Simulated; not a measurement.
Structure of molten Si30N36C3 (periodic cell): The frame is taken from the liquid, at a set temperature of 3300 K (mean kinetic temperature of the stretch 3201 K), run with the CHGNet potential and a short-range wall. N atoms were pushed apart under 1.9 Å during the dynamics, to hinder bonds among them. The volume is set by the preparation, not predicted. It is a model cell: composition and starting density were chosen by hand, and all elements were melted together. Levels lie close to the Fermi energy in this frame, and no moments were tried. The stretch lasted under a few ps.

```
CELL_PARAMETERS angstrom
      9.16785     0.00000     0.00000
      0.00000     9.16785     0.00000
      0.00000     0.00000     9.16785
ATOMIC_POSITIONS crystal
  Si 0.77556 0.26073 0.98889
  Si 0.78635 0.60448 0.11519
  Si 0.47762 0.99842 0.18864
  Si 0.02297 0.20176 0.83033
  Si 0.71723 0.04022 0.67608
  Si 0.34774 0.71645 0.50065
  Si 0.00648 0.52323 0.89577
  Si 0.34372 0.53690 0.79916
  Si 0.14077 0.43128 0.28408
  Si 0.95600 0.02290 0.48204
  Si 0.55337 0.28499 0.53898
  Si 0.82469 0.37139 0.34269
  Si 0.71323 0.42922 0.77102
  Si 0.13192 0.67478 0.06434
  Si 0.19302 0.31476 0.04459
  Si 0.63253 0.66306 0.38235
  Si 0.63903 0.85750 0.95177
  Si 0.08091 0.80118 0.68558
  Si 0.41339 0.48507 0.53269
  Si 0.41362 0.36290 0.13361
  Si 0.93164 0.07853 0.17530
  Si 0.19650 0.04099 0.61926
  Si 0.11581 0.28952 0.54695
  Si 0.37797 0.28951 0.77615
  Si 0.96630 0.55656 0.52840
  Si 0.11279 0.80904 0.26875
  Si 0.20121 0.95018 0.98689
  Si 0.39914 0.99508 0.69487
  Si 0.80401 0.89353 0.14812
  Si 0.70670 0.72395 0.65695
  N  0.39215 0.90426 0.01094
  N  0.85642 0.82037 0.57135
  N  0.55665 0.77160 0.52811
  N  0.74390 0.30307 0.17440
  N  0.63516 0.97059 0.09097
  N  0.01934 0.10596 0.67048
  N  0.99696 0.59781 0.70735
  N  0.99900 0.64114 0.35273
  N  0.93025 0.35179 0.47678
  N  0.50726 0.37456 0.68429
  N  0.65483 0.40268 0.93249
  N  0.94834 0.58901 0.04563
  N  0.21256 0.12255 0.45097
  N  0.74127 0.51781 0.61506
  N  0.46679 0.22250 0.29723
  N  0.59286 0.91788 0.76701
  N  0.06856 0.94760 0.13572
  N  0.25383 0.15625 0.19617
  N  0.90386 0.10633 0.99363
  N  0.44779 0.66964 0.86019
  N  0.25131 0.44188 0.14186
  N  0.59119 0.09371 0.55867
  N  0.50569 0.51374 0.35392
  N  0.73809 0.74003 0.24527
  N  0.17573 0.30830 0.71960
  N  0.88786 0.11158 0.33897
  N  0.22205 0.43532 0.47292
  N  0.28447 0.08565 0.82626
  N  0.34321 0.29435 0.95575
  N  0.89192 0.33352 0.80634
  N  0.21931 0.59055 0.92422
  N  0.10859 0.89689 0.50268
  N  0.29593 0.84816 0.63078
  N  0.78628 0.78885 0.99567
  N  0.23254 0.70731 0.20099
  N  0.09269 0.82716 0.87555
  C  0.67795 0.41009 0.09338
  C  0.31710 0.18574 0.31355
  C  0.46049 0.77654 0.93285
```

All values below come from PBE, scalar-relativistic without spin-orbit coupling (plane waves to 420 eV, PAW). Sampling: the zone centre alone; Fermi-Dirac width 0.1 eV; no spin polarisation. One k-point is coarse where levels lie close to the Fermi energy, as here: forces can move by some tenths of an eV/Å on a denser mesh.

Problem. What static pressure (without the ions' kinetic part) does the frame have on this sampling and cutoff?

Solution. 10.48 GPa

Problem. Give the DFT forces beside those of the CHGNet potential, and the mean absolute difference of the components.

Solution. 
```csv
atom,Fx,Fy,Fz,Fx CHGNet,Fy CHGNet,Fz CHGNet
Si1,3.77,-4.74,-2.60,2.21,-2.61,-1.15
Si2,-3.32,2.43,1.52,-1.75,2.40,0.43
Si3,-0.12,-1.50,-0.99,-0.06,-0.07,-0.93
Si4,1.68,0.99,1.44,0.36,0.28,0.17
Si5,0.17,-1.10,0.72,0.44,-1.51,0.40
Si6,2.51,2.55,0.29,1.90,1.37,0.60
Si7,3.41,-2.78,-7.41,2.15,-0.63,-5.27
Si8,-3.32,1.49,0.10,-2.40,-0.06,0.81
Si9,-1.77,1.93,4.09,-1.47,2.40,3.36
Si10,-0.99,-2.25,2.53,-0.37,-2.57,2.71
Si11,4.15,-6.83,-6.41,2.24,-3.72,-4.49
Si12,-2.84,0.22,-2.88,-2.25,-0.44,-2.87
Si13,2.62,-0.83,-3.81,2.89,-0.50,-3.03
Si14,-0.37,-1.29,-5.68,-1.08,-0.23,-4.35
Si15,-7.52,-6.05,-3.68,-4.42,-5.92,-2.05
Si16,-1.81,-0.17,0.08,-1.11,0.08,0.29
Si17,-5.11,2.52,-4.34,-3.83,1.40,-2.89
Si18,-2.19,-2.46,0.67,-2.17,-1.34,0.03
Si19,-2.98,1.72,-3.00,-0.96,0.56,-2.14
Si20,6.58,-0.42,1.41,4.13,-1.61,0.97
Si21,3.35,-0.78,-2.55,2.34,-0.80,-2.54
Si22,-2.77,-0.06,-1.90,-1.74,-0.60,-0.46
Si23,0.31,0.28,-1.69,0.15,-0.57,-1.63
Si24,-7.25,-3.17,2.54,-5.15,-2.31,2.22
Si25,-1.72,-0.03,-0.98,-1.43,0.21,-1.33
Si26,-3.44,2.12,6.36,-3.07,0.92,3.70
Si27,-0.06,-0.66,-2.52,-0.01,-0.58,-1.98
Si28,7.54,-1.86,3.07,5.24,-1.00,2.06
Si29,-3.82,-2.08,0.22,-1.84,-1.19,0.30
Si30,-1.17,1.40,-2.47,0.58,0.28,-2.16
N31,-2.38,-2.05,-0.07,-0.55,-1.95,-0.11
N32,-0.48,0.54,2.33,0.08,1.82,1.72
N33,1.08,-2.34,-1.64,-0.27,-2.11,-1.57
N34,0.66,-1.44,-2.21,0.49,-0.07,0.54
N35,-0.40,3.54,2.50,-0.26,2.75,2.54
N36,-0.16,-1.97,-3.55,-0.65,-1.63,-2.65
N37,2.35,2.04,0.52,2.15,1.42,0.73
N38,1.35,-0.66,0.96,1.09,-1.86,0.60
N39,5.71,1.02,5.19,4.60,0.63,3.86
N40,3.18,0.97,1.75,1.20,1.49,1.25
N41,-0.82,-1.94,4.19,-1.98,-0.52,3.48
N42,3.66,-0.35,1.84,2.72,-0.21,1.75
N43,1.14,4.69,-1.36,0.76,4.08,-0.72
N44,-0.08,3.17,-0.32,-0.61,2.70,-0.38
N45,-2.34,0.05,0.98,-2.13,0.10,0.31
N46,1.44,0.58,0.62,0.40,0.81,0.54
N47,1.76,-1.36,2.07,0.70,-0.91,1.14
N48,-2.45,0.39,-3.45,-2.74,0.36,-4.02
N49,-1.09,3.38,-1.74,-0.59,2.85,-2.02
N50,0.94,-3.30,-2.93,1.17,-2.28,-2.14
N51,1.75,4.67,4.71,0.74,4.57,4.17
N52,-2.47,3.06,-0.39,-2.15,2.16,-0.63
N53,0.38,1.93,1.36,0.69,0.73,1.31
N54,-0.94,-2.38,1.79,-1.09,-1.73,1.38
N55,1.12,0.20,1.71,1.47,1.33,1.68
N56,-0.56,1.50,3.89,-0.95,0.71,2.18
N57,-0.07,-0.73,-1.64,0.07,0.00,-1.26
N58,0.53,-2.46,-2.50,0.62,-2.52,-2.78
N59,6.44,1.08,0.59,4.33,1.57,0.49
N60,-2.51,2.41,2.89,-1.75,1.76,2.18
N61,-4.36,-2.21,-0.60,-3.74,-2.28,-0.73
N62,-2.84,0.14,-1.52,-2.54,-0.23,-0.40
N63,1.16,0.21,2.74,0.90,-0.32,1.42
N64,4.61,-5.10,-0.99,3.80,-3.89,-0.59
N65,3.37,-0.16,0.34,3.30,-0.24,1.09
N66,1.25,1.93,0.34,0.98,0.97,0.84
C67,-5.13,7.10,1.06,-1.19,3.49,-0.95
C68,0.39,-0.57,2.55,1.83,-0.56,2.36
C69,1.26,5.81,5.84,-0.37,5.39,4.62
```
(forces in eV/Å)
Mean absolute difference 0.787 eV/Å against an r.m.s. DFT component of 2.81 eV/Å.
